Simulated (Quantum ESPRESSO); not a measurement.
A relaxation of the atoms of YB2 (P6mm, 3 atoms in the cell) with Quantum ESPRESSO.

Method: LDA (PZ), GBRV 1.5 ultrasoft (LDA) pseudopotentials (plane waves; Quantum ESPRESSO).

This input was run:

```fortran
&control
   calculation = 'relax',
   prefix = 'YB2',
   outdir = './tmp',
   pseudo_dir = './',
   forc_conv_thr = 3.9e-03,
/
&system
   ibrav = 0,
   nat = 3,
   ntyp = 2,
   ecutwfc = 40,
   ecutrho = 320,
   occupations = 'smearing',
   smearing = 'fd',
   degauss = 0.0073499,
/
&electrons
   conv_thr = 1.0d-10,
   mixing_beta = 0.4,
/
&ions
/
ATOMIC_SPECIES
Y     88.9058  y_lda_v1.4.uspp.F.UPF
B     10.8100  b_lda_v1.4.uspp.F.UPF
CELL_PARAMETERS angstrom
   3.3173438978     0.0000000000     0.0000000000
  -1.6586719489     2.8729040885     0.0000000000
   0.0000000000     0.0000000000     3.8818120000
ATOMIC_POSITIONS crystal
Y     0.0000000000    0.0000000000    0.0386420000
B     0.3333333333    0.6666666667    0.5000000000
B     0.6666666667    0.3333333333    0.5000000000
K_POINTS automatic
9 9 8  0 0 0
```

Output, abridged:

```
     Self-consistent Calculation

     iteration #  1     ecut=    40.00 Ry     beta= 0.40

     total energy              =    -105.66735455 Ry
     estimated scf accuracy    <       0.23537648 Ry

     iteration #  2     ecut=    40.00 Ry     beta= 0.40

     total energy              =    -105.71536508 Ry
     estimated scf accuracy    <       0.00564695 Ry

     iteration #  3     ecut=    40.00 Ry     beta= 0.40
     c_bands:  1 eigenvalues not converged

     total energy              =    -105.71677432 Ry
     estimated scf accuracy    <       0.00186463 Ry

   [... 6 blocks of this kind left out ...]

     iteration # 10     ecut=    40.00 Ry     beta= 0.40

     total energy              =    -105.71713721 Ry
     estimated scf accuracy    <          1.1E-09 Ry

     iteration # 11     ecut=    40.00 Ry     beta= 0.40
     End of self-consistent calculation

     the Fermi energy is    11.6534 ev

!    total energy              =    -105.71713721 Ry
     estimated scf accuracy    <          5.9E-11 Ry
     smearing contrib. (-TS)   =      -0.00240887 Ry
     internal energy E=F+TS    =    -105.71472834 Ry

     convergence has been achieved in  11 iterations

     Forces acting on atoms (cartesian axes, Ry/au):

     atom    1 type  1   force =     0.00000000    0.00000000   -0.04149689
     atom    2 type  2   force =     0.00000000   -0.00000000    0.02074845
     atom    3 type  2   force =     0.00000000    0.00000000    0.02074845

     Total force =     0.050823     Total SCF correction =     0.000000

     BFGS Geometry Optimization
     Energy error            =      2.6E-03 Ry
     Gradient error          =      4.1E-02 Ry/Bohr

   [... lines left out ...]
     the Fermi energy is    11.6468 ev
!    total energy              =    -105.72300759 Ry
     Total force =     0.000000     Total SCF correction =     0.000001
     bfgs converged in   6 scf cycles and   5 bfgs steps
   [... lines left out ...]

     End of BFGS Geometry Optimization

     Final energy             =    -105.7230075886 Ry

     File ./tmp/YB2.bfgs deleted, as requested
Begin final coordinates

ATOMIC_POSITIONS (crystal)
Y                0.0000000000       -0.0000000000        0.0128814171
B                0.3333333333        0.6666666667        0.5128802914
B                0.6666666667        0.3333333333        0.5128802914
End final coordinates

   JOB DONE.
```

The run converged.  The full log also holds: “SCF correction compared to forces is large: reduce conv_thr to get better values”.

Summary of the result:
| Item | Result |
|---|---|
| Free energy E − TS | -1438.4348 eV |
| Fermi level (on the code's own zero) | 11.65 eV |
| Relaxation steps | 5 |

The starting cell comes from a database of computed structures (which also holds hypothetical and non-ambient phases and stackings), without a prior relaxation at this level. Its lattice was rescaled by up to half a per cent. For this run, on top of that: one atom moved by 0.15 angstrom. The relaxation keeps the symmetry of its start, so its end need not be a minimum.

Cost on one core of a shared machine: roughly 50 s.
